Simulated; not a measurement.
Structures of equal composition on the (000-1) surface of wurtzite AlN (N plane on top): 2x2 In adatom at H3; 2x2 In adatom at T4. The slabs share one bottom face, and each structure is named by its start. These are constructed structures in small cells; real faces may alloy, dewet or reconstruct in larger ones, and not all known structures of the face are among them. Slabs of about 13 Å with all that they carry, Fermi-Dirac smearing of 0.025 eV. Bottom of the slabs: H caps on 3 of the 4 sites. Relaxed from the named starts with such symmetry as they have, on meshes of like density; energies extrapolated to zero smearing; no spin-orbit coupling, no U. Spin-polarised runs, if any, are marked in brackets, and their order is one that fits the cell; the others ran without spin. Where a second, spin-polarised start was run, the lower counts.

Host crystal: wurtzite AlN, with a band gap (PBE, scalar-relativistic without spin-orbit coupling).

Computed with r2SCAN, at the PBE geometry (plane waves to 500 eV, PAW).

### Question
Rank these by energy per 1x1 cell (lowest first), as r2SCAN, at the PBE geometry gives it.

### Answer
2x2 In adatom at H3 (0.000 eV, levels partly filled at the Fermi level, no clear gap on the 4x4 mesh), 2x2 In adatom at T4 (0.214 eV, likewise)
